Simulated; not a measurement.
Consider the energy of configuration A over configuration B. The value is E(A) − E(B).

Cell A: a stack of composition RuSi15H8O34 on the in-plane vectors of Ru (hcp, P6₃/mmc) (0001), but not a cut of that crystal, 58 atoms, rectangular cell of 8.17 × 9.43 Å (77.0 Å²), symmetry P1 within 0.02 Å, 11.5 Å thick under 16 Å of vacuum, so it may be strained; planes from bottom to top: H | SiH3O5 | Si2O2 | O3 | Si6O10 | O | RuSi6H2O11 | H2O2, its two faces unlike (dipole correction applied); a model cell; spin state with PBE: run without spin, k-point mesh 5×4×1.
```yaml
crystal:
  lattice:
    - [8.16581, 0.00000, 0.00000]
    - [0.00000, 9.42906, 0.00000]
    - [0.00000, 0.00000, 27.78112]
  atoms:
    - { symbol: O, position: [0.54067, 0.11314, 0.61380] }
    - { symbol: O, position: [0.31489, 0.81213, 0.43399] }
    - { symbol: O, position: [0.89953, 0.54380, 0.47904] }
    - { symbol: O, position: [0.19810, 0.14192, 0.61667] }
    - { symbol: O, position: [0.78933, 0.67877, 0.35676] }
    - { symbol: O, position: [0.88047, 0.07935, 0.59696] }
    - { symbol: O, position: [0.66652, 0.86543, 0.59563] }
    - { symbol: O, position: [0.47713, 0.64512, 0.59699] }
    - { symbol: O, position: [0.64005, 0.36240, 0.47926] }
    - { symbol: O, position: [0.16008, 0.06762, 0.43476] }
    - { symbol: O, position: [0.30400, 0.28918, 0.47316] }
    - { symbol: O, position: [0.65858, 0.04063, 0.50246] }
    - { symbol: O, position: [0.40660, 0.55261, 0.46709] }
    - { symbol: O, position: [0.96641, 0.27983, 0.46148] }
    - { symbol: O, position: [0.89361, 0.49368, 0.65403] }
    - { symbol: O, position: [0.34156, 0.90368, 0.59123] }
    - { symbol: O, position: [0.49193, 0.78470, 0.51428] }
    - { symbol: O, position: [0.42616, 0.40702, 0.55089] }
    - { symbol: O, position: [0.79131, 0.42380, 0.39898] }
    - { symbol: O, position: [0.85424, 0.80283, 0.51143] }
    - { symbol: O, position: [0.00818, 0.83348, 0.40488] }
    - { symbol: O, position: [0.99768, 0.33166, 0.57812] }
    - { symbol: O, position: [0.26287, 0.94291, 0.35370] }
    - { symbol: O, position: [0.95168, 0.60428, 0.57143] }
    - { symbol: O, position: [0.21483, 0.49578, 0.61947] }
    - { symbol: O, position: [0.69117, 0.83061, 0.43101] }
    - { symbol: O, position: [0.79361, 0.96219, 0.34976] }
    - { symbol: O, position: [0.50588, 0.40847, 0.64667] }
    - { symbol: O, position: [0.16436, 0.69802, 0.50887] }
    - { symbol: O, position: [0.10648, 0.11700, 0.52642] }
    - { symbol: Si, position: [0.44775, 0.39693, 0.49263] }
    - { symbol: Si, position: [0.35945, 0.04568, 0.62611] }
    - { symbol: Si, position: [0.81942, 0.82602, 0.38543] }
    - { symbol: Si, position: [0.70292, 0.89009, 0.48619] }
    - { symbol: Si, position: [0.33800, 0.70914, 0.47991] }
    - { symbol: Si, position: [0.96801, 0.66272, 0.51594] }
    - { symbol: Si, position: [0.01854, 0.47644, 0.61016] }
    - { symbol: Si, position: [0.82158, 0.39832, 0.45602] }
    - { symbol: Si, position: [0.18315, 0.91758, 0.40712] }
    - { symbol: Si, position: [0.04302, 0.16468, 0.57966] }
    - { symbol: Si, position: [0.71291, 0.02305, 0.62095] }
    - { symbol: Si, position: [0.40517, 0.48357, 0.60350] }
    - { symbol: Si, position: [0.13479, 0.19315, 0.47424] }
    - { symbol: Si, position: [0.79004, 0.50741, 0.34805] }
    - { symbol: Si, position: [0.49117, 0.80186, 0.57523] }
    - { symbol: H, position: [0.95876, 0.78348, 0.64254] }
    - { symbol: H, position: [0.20727, 0.01212, 0.33378] }
    - { symbol: H, position: [0.68315, 0.99759, 0.34577] }
    - { symbol: H, position: [0.62506, 0.41725, 0.64850] }
    - { symbol: O, position: [0.37167, 0.00164, 0.68322] }
    - { symbol: H, position: [0.27280, 0.96995, 0.69921] }
    - { symbol: O, position: [0.74532, 0.00342, 0.67869] }
    - { symbol: H, position: [0.64613, 0.01084, 0.69799] }
    - { symbol: O, position: [0.95368, 0.45562, 0.31869] }
    - { symbol: H, position: [0.95604, 0.47943, 0.28484] }
    - { symbol: O, position: [0.63015, 0.46461, 0.31533] }
    - { symbol: H, position: [0.52702, 0.50888, 0.32358] }
    - { symbol: Ru, position: [0.80998, 0.68850, 0.62842] }
```

Cell B: a stack of composition RuSi15H8O34 on the in-plane vectors of Ru (hcp, P6₃/mmc) (0001), but not a cut of that crystal, 58 atoms, rectangular cell of 8.17 × 9.43 Å (77.0 Å²), symmetry P1 within 0.02 Å, 11.6 Å thick under 16 Å of vacuum, so it may be strained; planes from bottom to top: H | O | Si3H3O8 | RuSi6O10 | Si6H2O14 | H2O, its two faces unlike (dipole correction applied); a model cell; spin state with PBE: run without spin, k-point mesh 5×4×1.
```
CELL_PARAMETERS angstrom
      8.16581     0.00000     0.00000
      0.00000     9.42906     0.00000
      0.00000     0.00000    27.78112
ATOMIC_POSITIONS crystal
  O  0.46731 0.12246 0.63047
  O  0.31265 0.81804 0.42209
  O  0.85516 0.49016 0.49648
  O  0.12131 0.14136 0.63474
  O  0.92161 0.64587 0.35944
  O  0.79936 0.13899 0.60468
  O  0.59010 0.93954 0.57054
  O  0.46321 0.69019 0.58806
  O  0.59779 0.33814 0.47476
  O  0.15268 0.01961 0.47256
  O  0.26603 0.28893 0.48131
  O  0.71430 0.01788 0.47247
  O  0.37705 0.55264 0.46462
  O  0.94087 0.24921 0.46082
  O  0.94207 0.61236 0.65101
  O  0.27888 0.93520 0.58634
  O  0.51042 0.79023 0.49764
  O  0.42204 0.42975 0.55000
  O  0.78404 0.42221 0.40368
  O  0.82051 0.76911 0.51778
  O  0.00519 0.89654 0.39518
  O  0.96701 0.37692 0.60462
  O  0.26021 0.07074 0.38249
  O  0.05444 0.62452 0.55990
  O  0.24548 0.51141 0.62594
  O  0.73523 0.75874 0.42761
  O  0.74542 0.86993 0.33737
  O  0.55698 0.46349 0.63829
  O  0.08971 0.68918 0.47129
  O  0.05676 0.17087 0.54490
  Si 0.41873 0.40063 0.49194
  Si 0.28745 0.04365 0.63347
  Si 0.84933 0.79506 0.38067
  Si 0.70269 0.85540 0.47689
  Si 0.32213 0.71998 0.47157
  Si 0.94400 0.63755 0.50854
  Si 0.05514 0.53048 0.61105
  Si 0.79003 0.36668 0.45875
  Si 0.17943 0.94786 0.41609
  Si 0.98217 0.20545 0.59754
  Si 0.64054 0.03859 0.61642
  Si 0.42554 0.52398 0.59951
  Si 0.10254 0.18849 0.48853
  Si 0.89007 0.47480 0.35711
  Si 0.43437 0.83488 0.55614
  H  0.91640 0.71207 0.64695
  H  0.18745 0.13476 0.36536
  H  0.67292 0.94639 0.34686
  H  0.66811 0.49982 0.63817
  O  0.29769 0.95221 0.68375
  H  0.19640 0.91971 0.69807
  O  0.70354 0.94161 0.66235
  H  0.61622 0.90266 0.68205
  O  0.07026 0.39545 0.35466
  H  0.16327 0.45334 0.36374
  O  0.77866 0.42575 0.31118
  H  0.82062 0.44808 0.27953
  Ru 0.16002 0.83350 0.52662
```

All numbers come from an electronic-structure code, plane waves with PAW, the program's default PAW set, cutoff 420 eV, 500 eV for r2SCAN. The structures are at rest with PBE, within the held lattices; other levels are single points on them. Neutral cells; Fermi-Dirac smearing of at most 0.10 eV in the solids, energies taken to zero width. The lattices are those relaxed with PBE or held as stated, so at other levels the solids can be strained, which adds to the spread. Both cells are relaxed on a coarser mesh till forces fall under 0.03 eV/Å, B from a start prepared with the learned potential CHGNet. A dispersion term (D3(BJ), or D4 for r2SCAN) was computed beside these levels and is taken off wherever the name lacks it. Nuclei at rest; no vibrational terms. Cells are local rest points, mostly with their start's symmetry. No Hubbard U is applied. No magnetic state was tried, though Ru bound to oxygen can carry a moment, which could change the order. No correction for cell size.

Levels: PBE, PBE+D3(BJ), LDA, PBEsol, RPBE, r2SCAN.

Which lies lower at each level?

too close to call: PBE (0.04); B: PBE+D3(BJ) (0.16), LDA (0.34), PBEsol (0.35); A: RPBE (-0.09), r2SCAN (-0.29) (values in eV; within 0.05 eV of zero counts as too close to call). The levels shown span 0.64 eV, from r2SCAN (-0.29) to PBEsol (0.35). They disagree on the sign.
